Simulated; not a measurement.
Abridged output:

```
Pseudopotential: Ti, paw, valence charge 12
Pseudopotential: Se, paw, valence charge 16
Crystal: 3 atoms, lattice volume = 66.061 Å³
Basis set: ecut = 500 eV, 1679 PW (Γ), exchange–correlation on 108×108×180 points (64 copies of the dense FFT grid, shifted against one another)
Bands: 26, of which v1, the nominal top of the filled ones, is band 22 counted from 1 (21 counted from 0)
Symmetry: 12 space group operations
k-points: 192 of 1800
Functional: x = r2scan, c = r2scan + rvv10(b = 11.95, C = 0.0093); τ floored in thin density (d = 2e-4 eV/Å³)
SCF iter   1: F=—  HF=-13461.277507 eV  |F-HF|=—  |Δ(HF+E_count)|=         —  Δρ=2.71e-2  dr2=9.86e-1  dr2_τ=3.82e-2  ethr=1.77e-3  ⟨swp⟩=5.4  Hψ=18706  notcnv=0
SCF iter   2: F=—  HF=-13461.211464 eV  |F-HF|=—  |Δ(HF+E_count)|=   6.60e-2  Δρ=1.06e-2  dr2=6.94e-2  dr2_τ=2.49e-2  ethr=1.77e-3  ⟨swp⟩=2.4  Hψ=8939  notcnv=0
SCF 1 converged in 9 iterations: F = -13461.210653 eV  dr2 = 5.99e-11
SCF converged after 9 iterations
Free energy (F): -13461.210653 eV
Internal energy: -13461.206431 eV  (E = F + TS)
E sigma→0 (E₀):  -13461.208542 eV
Entropy (-TS):   -0.004222 eV (-1.407 meV/atom)
Fermi energy:    9.306463 eV
--- Forces (eV/Å), atoms counted from 1 ---
  atom   1  Ti    -0.00000000     0.00000000     0.00000000
  atom   2  Se     0.00000000    -0.00000000     0.00021282
  atom   3  Se     0.00000000     0.00000000    -0.00021282
--- Stress (GPa, compression-positive) ---
        0.000547       0.000000      -0.000000
        0.000000       0.000547       0.000000
       -0.000000       0.000000      -0.002357
  P = ⅓ Tr σ = -0.0004 GPa (-0.004 kbar)
```

### Question
What was computed, and what are the main results?

### Answer
TiSe2, 3 atoms in the cell, with Kohn–Sham DFT with the r2SCAN+rVV10 functional, run with PAW and 500 eV plane waves, without spin-orbit coupling. The last SCF converged to F = -13461.210653 eV, or -4487.0702 eV per atom, at a pressure of 0.00 GPa. The total energy compares only with runs of the same code, potentials and settings.

Stability against distortions was not tested. The final runs are not spin-polarised. The cell was made from ZrSe2 by this change: Zr → Ti.
